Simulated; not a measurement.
Polymorphs of GaN, the program with r2SCAN with spin-orbit coupling, rigid bands; geometry: cell and atoms relaxed with PBEsol.
- P6_3mc, primitive cell of 4: a = 3.183 Å, b = 3.183 Å, c = 5.185 Å, α = 90.00°, β = 90.00°, γ = 120.00°
- F-43m, primitive cell of 2: a = b = c = 3.1806 Å, α = β = γ = 60.00°

```
Space group  volume per atom (Å³)  band gap  electron conductivity mass  hole conductivity mass  Seebeck coefficient, n-type 1e19 cm⁻³
-----------  --------------------  --------  --------------------------  ----------------------  -------------------------------------
P6_3mc                       11.4   2.35 eV                         [?]                 1.52 mₑ                              -111 μV/K
F-43m                        11.4   2.17 eV                         [?]                 0.96 mₑ                              -106 μV/K
```

Task: Fill in the missing entries.

Result: 
- P6_3mc, electron conductivity mass: 0.193 mₑ
- F-43m, electron conductivity mass: 0.182 mₑ

Masses are for dilute carriers at 300 K, harmonic means over directions unless an axis is named. Seebeck coefficients are for the stated density at 300 K, with one relaxation time for all states and whether or not that doping can be reached.

GaN (F-43m) is not the form stable at room temperature and pressure; it is a metastable, high-pressure, high- or low-temperature or hypothetical form.
